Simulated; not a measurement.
Start of a relaxation of fcc Al (0 0 1) on tetragonal BaTiO3 (0 0 1) (film strained to the substrate, started from cuts of the bulks and a machine-learned relaxation; slabs Ba4Ti4O12 and Al12, which can lie off the formulas), prepared with a machine-learned potential:

```xyz
32
Lattice="3.9857 0.0000 -0.0336 0.0000 3.9857 0.0087 0.7429 1.3940 30.5251" Properties=species:S:1:pos:R:3 pbc="T T T"
Ba     3.8081     3.9938     3.3238
Ti     1.7880     1.9994     1.2607
O      1.8136     2.0037     3.0709
O      1.7865     3.9928     1.0190
O      3.7808     1.9988     0.9965
Ba     3.8457     3.9867     7.5724
Ti     1.8309     1.9934     5.5192
O      1.8528     2.0024     7.3335
O      1.8354     4.0022     5.2979
O      3.8309     2.0057     5.2759
Ba     3.8837     3.9669    11.7869
Ti     1.8685     1.9632     9.7601
O      1.8901     1.9854    11.5915
O      1.8736     4.0097     9.5553
O      3.8683     2.0085     9.5325
Ba     3.9254     3.9418    16.0241
Ti     1.9121     1.9631    13.9773
O      1.9287     1.9569    15.7980
O      1.9105     3.9620    13.8099
O      3.9036     1.9694    13.7898
Al     2.1297     1.4392    21.4143
Al     4.1190     3.4419    21.3846
Al     4.1010     1.4783    19.3749
Al     2.1006     3.4497    19.3737
Al     2.1969     1.3950    25.5084
Al     4.1968     3.3901    25.4873
Al     4.1403     1.4114    23.4627
Al     2.1465     3.4027    23.4480
Al     2.4689     1.4029    29.6210
Al     4.4881     3.3945    29.6054
Al     4.3020     1.3919    27.5915
Al     2.3048     3.3837    27.5254
```

Method: PBE (plane waves to 420 eV, PAW). Spin–orbit coupling is left out; the runs are not spin-polarised. Its k-point mesh 8×8×1, Fermi–Dirac width 0.05 eV.

Held fixed: cell quantities a, b, gamma; free forces relaxed under 0.04 eV/Å.

### Question
What does it relax into, and how much energy is released?

### Answer
The energy falls by 0.094 eV, and the end has space group P1.

```xyz
32
Lattice="3.9853 0.0002 -0.0638 0.0004 3.9855 0.0376 0.5124 1.6155 30.5976" Properties=species:S:1:pos:R:3 pbc="T T T"
Ba     3.6963     4.0101     3.4167
Ti     1.6690     2.0361     1.3218
O      1.6965     2.0177     3.1327
O      1.6619     4.0308     1.0386
O      3.6540     2.0366     0.9896
Ba     3.7653     3.9732     7.6088
Ti     1.7405     2.0038     5.5668
O      1.7674     1.9809     7.3700
O      1.7324     3.9874     5.3473
O      3.7237     1.9973     5.2969
Ba     3.8327     3.9272    11.7995
Ti     1.8053     1.9507     9.7823
O      1.8366     1.9398    11.5916
O      1.8049     3.9567     9.5879
O      3.7983     1.9632     9.5375
Ba     3.9034     3.8762    15.9994
Ti     1.8774     1.9078    13.9909
O      1.9042     1.8963    15.7831
O      1.8723     3.9111    13.8236
O      3.8647     1.9168    13.7728
Al     2.0152     1.7631    21.4158
Al     4.0083     3.7558    21.4128
Al     3.9727     1.7896    19.3333
Al     1.9800     3.7816    19.3745
Al     2.0851     1.7158    25.5516
Al     4.0780     3.7087    25.5416
Al     4.0445     1.7366    23.4673
Al     2.0519     3.7292    23.5025
Al     2.1451     1.6768    29.6979
Al     4.1379     3.6697    29.6866
Al     4.1102     1.6949    27.6820
Al     2.1159     3.6886    27.6138
```
